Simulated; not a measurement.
Seebeck coefficient (μV/K, mean over directions) of p-type MgF₂ (P4_2/mnm) against carrier density, PBEsol, rigid bands. Computed gap 6.89 eV; densities at which minority carriers matter at this gap, or further valleys turn the trend, are left out. Conductivity mass 3.3 mₑ (harmonic mean over directions), N_v = 1.5e20 cm⁻³ at 300 K.

```
hole density  300 K  500 K
------------  -----  -----
1e16 cm⁻³      1035   1107
1e17 cm⁻³         …      …
1e18 cm⁻³       638    710
3e18 cm⁻³       544    616
1e19 cm⁻³       440    512
3e19 cm⁻³       347    418
1e20 cm⁻³         …    317
3e20 cm⁻³       164    228
1e21 cm⁻³        92    143
```

Task: Complete the blanks.

Result: 
- 1e17 cm⁻³, 300 K: 837
- 1e17 cm⁻³, 500 K: 909
- 1e20 cm⁻³, 300 K: 248

Rigid bands with a gap fixed in temperature, one relaxation time for all states, no polarons or phonon drag, and whether or not such doping can be reached. Spin-orbit coupling is left out.
